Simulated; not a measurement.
**Response to strain in Al2Pt**

Consider Al2Pt (space group Fm-3m, No. 225; relaxed with 0.1 eV smearing).

```
CELL_PARAMETERS angstrom
      0.00000     2.97326     2.97326
      2.97326     0.00000     2.97326
      2.97326     2.97326     0.00000
ATOMIC_POSITIONS crystal
  Al 0.25000 0.25000 0.25000
  Al 0.75000 0.75000 0.75000
  Pt 0.00000 0.00000 0.00000
```

Cartesian axes are those of the cell as printed.

Strains are applied to the cell and any free atomic positions relax; under biaxial strain the out-of-plane vector relaxes too.

Method: plane-wave PAW DFT at the PBE level (unnamed code 420 eV), no SOC.

Candidates:
(a) biaxial strain +2.50 %, plane normal [111], relaxed out of plane
(b) biaxial strain −2.50 %, plane normal [111], relaxed out of plane
(c) biaxial strain −0.83 %, plane normal [111], relaxed out of plane

Order them by out-of-plane strain, lowest first.

(a) biaxial strain +2.50 %, plane normal [111], relaxed out of plane (-2.44 %), (c) biaxial strain −0.83 %, plane normal [111], relaxed out of plane (+0.88 %), (b) biaxial strain −2.50 %, plane normal [111], relaxed out of plane (+2.80 %)

Stability against distortions was not tested. All final runs are without spin polarisation.
